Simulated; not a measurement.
## A computed series for NaOH: pressure series

Take NaOH (space group P2_1/m, No. 11; a = 3.405 Å, b = 3.371 Å, c = 5.698 Å, α = γ = 90.00°, β = 107.23°; layered, stacked along the Cartesian z axis) as the base.

Cell and atoms are relaxed at each pressure.

Levels (PAW): PBEsol (420 eV, scalar-relativistic without spin-orbit coupling); HSE06 (420 eV, without spin-orbit coupling).

Band gaps by level, all at the geometries relaxed with PBEsol:

```tsv
case	PBEsol	HSE06
base	2.99 eV	4.83 eV
pressure −1 GPa	2.82 eV	4.63 eV
pressure 0.3 GPa	3.03 eV	4.87 eV
pressure 0.7 GPa	3.08 eV	4.93 eV
pressure 1.5 GPa	3.16 eV	5.02 eV
pressure 5 GPa	3.81 eV	5.74 eV
pressure 7.5 GPa	4.01 eV	5.96 eV
pressure 10 GPa	4.19 eV	6.17 eV
```

Single points use the geometry relaxed with PBEsol. Load acts through the strain it causes; cell and atoms are relaxed under it. Whether these cells are dynamically stable was not tested. The structure does not stay the same along the series: at −1 GPa the cell relaxes to the orthorhombic space group No. 63, and between 1.5 and 5 GPa it rearranges within P2_1/m, with b growing from 3.338 to 3.409 Å despite the higher pressure. The gap changes across these steps therefore include a change of structure, not compression alone. No separate search for other phases was made. No dispersion term is included in the PBEsol runs.
